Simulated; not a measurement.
Ga interstitial in wurtzite GaN: one set of geometries, relaxed with PBE, evaluated (PAW, plane waves to 420 eV, 500 eV under r2SCAN) with PBE, r2SCAN.

Set-up: 96-site cell; 2×2×2 shifted k-points; start: void with 1N nearest, no. 2; in the neutral cell an electron sits in host conduction-band states, not on the defect, and no correction for band filling on this mesh is taken, so the neutral formation energy belongs to this cell and mesh and is too high for a dilute defect; relaxed from one start, so a lower configuration may exist; flagged in the runs: a host whose relaxation on this sampling wasn't shown to rest, a strain field that reaches the edge of the cell.

```tsv
quantity	PBE	r2SCAN
host gap (eV)	1.71	?
ε(+2/+1) above the VBM (eV)	not bound	not settled
carrier at charge +1	electron in a host band	not settled
neutral formation energy against alpha gallium (eV)	7.78	?
```

Given the lower rungs, what does r2SCAN give?


- host gap (eV), r2SCAN: 2.12
- neutral formation energy against alpha gallium (eV), r2SCAN: 7.83

"Not bound" means that the carrier spreads over host band states in this cell; a shallow level, bound over tens of ångströms, can't be resolved here.

The program is a first-principles code.
